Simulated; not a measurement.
# A self-consistent single point of FeNiPt6 (P4/mmm, 8 atoms in the cell) with the unnamed code

Method of the run: PBEsol, PAW files made with PBE (plane waves; the unnamed code).

Input as run:

Unnamed-code input:
```yaml
crystal:
  lattice:
    - [3.87772000, 0.00000000, 0.00000000]
    - [0.00000000, 3.87772000, 0.00000000]
    - [0.00000000, 0.00000000, 7.71385000]
  atoms:
    - { symbol: Fe, position_ang: [0.00000000, 0.00000000, 0.00000000], spin: 4.0 }
    - { symbol: Ni, position_ang: [0.00000000, 0.00000000, 3.85692500], spin: 2.0 }
    - { symbol: Pt, position_ang: [1.93886000, 1.93886000, 0.00000000] }
    - { symbol: Pt, position_ang: [1.93886000, 1.93886000, 3.85692500] }
    - { symbol: Pt, position_ang: [1.93886000, 0.00000000, 1.91882019] }
    - { symbol: Pt, position_ang: [1.93886000, 0.00000000, 5.79502981] }
    - { symbol: Pt, position_ang: [0.00000000, 1.93886000, 1.91882019] }
    - { symbol: Pt, position_ang: [0.00000000, 1.93886000, 5.79502981] }
kpoints:
  mp_grid: { grid: [6, 6, 3] }
hamiltonian:
  xc: pbesol
  pseudopotentials: { paw: { folder: ./paw }, kind: paw }
magnetization:
  spin_polarized: true
scf:
  occupations: { method: cold, width: 0.1 }
output:
  forces: true
  eigenvalues: true
  stress: true
```

Output (repeated stretches shortened):

```
WARN basis.ecutwfc = 420 eV, the default
WARN dft: RAYON_NUM_THREADS=1 ignored (pool sized by the plan → 1); use --threads N
Pseudopotentials: kind: paw
Pseudopotential: Fe, paw, valence charge 16
Pseudopotential: Ni, paw, valence charge 18
Pseudopotential: Pt, paw, valence charge 18
Crystal: 8 atoms, lattice volume = 115.991 Å³
Basis set: ecut = 420 eV, 2281 PW (Γ), exchange–correlation on 54×54×108 points (8 copies of the dense FFT grid, shifted against one another)
Bands: 89, of which v1, the nominal top of the filled ones, is band 71 counted from 1 (70 counted from 0)
Symmetry: 16 space group operations
Space group: P4/mmm (ITA 123), of the structure as read, at distance tolerance 4.9e-5 Å
Magnetic group: BNS 123.339 (UNI 999), of the structure as read, at distance tolerance 4.9e-5 Å
k-points: 20 of 108
PAW frozen core: Fe, regenerated for the run's functional, and the local potential with it
PAW frozen core: Ni, regenerated for the run's functional, and the local potential with it
PAW frozen core: Pt, regenerated for the run's functional, and the local potential with it
Initial density: superposition of atomic densities (chi_scale 0.1, normalization cell)
Starting moments: Σ|m| = 6 μB on 2 of 8 sites
Initial wavefunctions: pseudopotential atomic-orbital guess
Eigensolver: davidson
Functional: x = pbesol(κ = 0.804, μ = 0.12345679012345678), c = pbesol(β = 0.046)
SCF iter   1: F=—  HF=-84568.827726 eV  |F-HF|=—  |Δ(HF+E_count)|=         —  Δρ=1.03e-1 (↑6.52e-2 ↓1.03e-1)  dr2=1.83e1  dr2_m=4.48e0  M=4.482 μB ∫|m|=4.606 μB  β_m=0.30  ethr=3.10e-3  ⟨swp⟩=5.0  Hψ=10958  notcnv=0  defer=66
Mixer restart at iter 1: flushing history
all-band conjugate gradients solve this SCF's bands
preconditioner: auto → Kerker (q_TF=auto, 2.822 Å⁻¹)
spin=Collinear: Kerker preconditioning applied to the charge; magnetization (m = ρ↑ − ρ↓) channel mixes plain (no charge-response kernel on spin).
SCF iter   2: F=—  HF=-84567.925429 eV  |F-HF|=—  |Δ(HF+E_count)|=   9.02e-1  Δρ=6.18e-2 (↑5.02e-2 ↓6.18e-2)  dr2=6.59e0  dr2_m=2.15e0  M=4.584 μB ∫|m|=4.747 μB  β_m=0.54  ethr=3.10e-3  ⟨swp⟩=2.3  Hψ=5599  notcnv=0  defer=379
   [... lines left out ...]
SCF iter  20: F=—  HF=-84567.081248 eV  |F-HF|=—  |Δ(HF+E_count)|=   7.45e-7  S|Δr|=    0.00e0  Δρ=5.74e-5 (↑3.29e-5 ↓5.74e-5)  dr2=7.41e-6  dr2_m=4.10e-7  M=5.039 μB ∫|m|=5.323 μB  β_m=0.79  ethr=4.52e-10  ⟨swp⟩=2.0  Hψ=5990  notcnv=0  defer=379  recentre
SCF iter  21: F=—  HF=-84567.081248 eV  |F-HF|=—  |Δ(HF+E_count)|=   2.96e-7  S|Δr|=    0.00e0  Δρ=1.23e-5 (↑8.84e-6 ↓1.23e-5)  dr2=2.59e-7  dr2_m=6.33e-8  M=5.040 μB ∫|m|=5.323 μB  β_m=0.74  ethr=4.52e-10  ⟨swp⟩=2.0  Hψ=6012  notcnv=0  defer=379
SCF iter  22: F=—  HF=-84567.081248 eV  |F-HF|=—  |Δ(HF+E_count)|=   3.64e-8  S|Δr|=    0.00e0  Δρ=6.64e-6 (↑6.12e-6 ↓6.64e-6)  dr2=1.48e-7  dr2_m=4.75e-9  M=5.039 μB ∫|m|=5.322 μB  β_m=0.87  ethr=1.82e-10  ⟨swp⟩=2.0  Hψ=4316  notcnv=0  defer=379
SCF iter  23: F=-84567.081248 eV  HF=-84567.081248 eV  |F-HF|=8.02e-8  |Δ(HF+E_count)|=   2.01e-9  S|Δr|=    0.00e0  Δρ=7.09e-6 (↑2.44e-6 ↓7.09e-6)  dr2=8.65e-8  dr2_m=8.85e-9  M=5.039 μB ∫|m|=5.322 μB  ethr=7.04e-11  ⟨swp⟩=9.0  Hψ=13857  notcnv=0
SCF 1 converged in 23 iterations: F = -84567.081248 eV  dr2 = 8.65e-8
Stability not checked (fill_not_monotonic)
SCF converged after 23 iterations
Magnetization: 5.0386 μB (73.5193 up, 68.4807 down)
Absolute magnetization: 5.3236 μB (∫|ρ↑−ρ↓|, with the PAW one-centre terms)
Spin contamination: 0.2219 ħ² per cell (⟨S²⟩ above its minimum at these occupations)
Per-site moments (μB) at R_I (Å): [(3.220039452175652, 1.1252293088545697), (0.49648892541516987, 1.1308391158272728), (0.26550210674417885, 1.1252293088545697), (0.22577111062599406, 1.1308391158272728), (0.2288213779007274, 1.1252293088545697), [...]
Free energy (F): -84567.081248 eV
Harris-Foulkes:  -84567.081248 eV  (|F-HF|=8.02e-8)
Internal energy: -84567.073574 eV  (E = F + TS)
E sigma→0 (E₀):  -84567.078690 eV
Entropy (-TS):   -0.007673 eV (-0.959 meV/atom)
Fermi energy:    21.598713 eV
--- Per-component energies (eV) ---
  E_band       = -1365.723944
  E_kinetic    = 4240.903308
  E_local      = -13862.701401  (includes V_loc(G=0)·N_el)
  E_nonlocal   = 1421.899207
  E_hartree    = 5793.830021
  E_xc         = -1605.936170
  E_vxc        = -1909.592011  (∫ρ·V_xc dr)
  E_paw        = -59049.772220  (= ΣΔE_a)
  E_vpaw       = -2843.881652  (= ΣTr[D̂ρ^β])
  E_aug_tail   = 0.007207  (compensation charges beyond the density's cutoff)
  E_ewald      = -21507.402204
  E_core_change = 2.098679  (= ΣΔE_core)
  E_smearing   = -0.007673  (= −TS)
  E_closure    = -0.000000  (closes the sum)
  Σ components = -84567.081248   (vs F -84567.081248, Δ=0.00e0)
--- Forces (eV/Å), atoms counted from 1 ---
  atom   1  Fe    -0.00000000     0.00000000     0.00000000
  atom   2  Ni     0.00000000     0.00000000     0.00000000
  atom   3  Pt     0.00000000     0.00000000     0.00000000
  atom   4  Pt     0.00000000    -0.00000000     0.00000000
  atom   5  Pt    -0.00000000     0.00000000     0.02783134
  atom   6  Pt    -0.00000000     0.00000000    -0.02783134
   [... lines left out ...]
  max |Σ_I F_I| component: 3.47e-18 eV/Å
--- Stress (GPa, compression-positive) ---
       -6.354293       0.000000       0.000000
        0.000000      -6.354293       0.000000
        0.000000       0.000000      -5.831913
  P = ⅓ Tr σ = -6.1802 GPa (-61.802 kbar)
  The stress holds the Pulay correction. Without it, at fixed plane waves, as pw.x and ABINIT print it: P = -6.2599 GPa
--- Band table (eV; the first three rows and the last of 40) ---
  k-point 0 ↑: bands = ["-81.2320", "-77.2274", "-77.1462", "-77.1446", "-77.1186", "-77.1186", "-77.1008", "-67.5892", "-41.8401", "-41.8401", "-41.6576", "-33.7978", "-33.7332", "-33.7332", "-31.4864", "-31.4733", "-31.4733", "-31.3939", [...]
  k-point 1 ↑: bands = ["-81.2320", "-77.2274", "-77.1481", "-77.1426", "-77.1186", "-77.1186", "-77.1009", "-67.5892", "-41.8401", "-41.8401", "-41.6576", "-33.7978", "-33.7332", "-33.7332", "-31.4732", "-31.4617", "-31.4617", "-31.4148", [...]
  k-point 2 ↑: bands = ["-81.2320", "-77.2271", "-77.1444", "-77.1428", "-77.1204", "-77.1203", "-77.1011", "-67.5892", "-41.8402", "-41.8401", "-41.6576", "-33.7978", "-33.7331", "-33.7327", "-31.4835", "-31.4628", "-31.4533", "-31.4082", [...]
  k-point 19 ↓: bands = ["-80.6236", "-77.0663", "-76.9943", "-76.9943", "-76.9943", "-76.9943", "-76.9720", "-63.9446", "-41.2022", "-41.2022", "-41.1560", "-31.4342", "-31.3525", "-31.2400", "-31.2400", "-31.2194", "-31.2103", "-31.1405", [...]
```

The run converged in 23 iterations.

The starting cell comes from a database of computed structures (which also holds hypothetical and non-ambient phases and stackings), without a prior relaxation at this level. Spin-orbit coupling is off. The magnetic order is the one reached from the typed start; others were not searched systematically. With a pressure of about -6 GPa the cell is away from its equilibrium volume at this level. The unnamed code's pressure includes its estimate of the finite-basis (Pulay) stress.

Cost on one core of a shared machine: roughly 30 s.
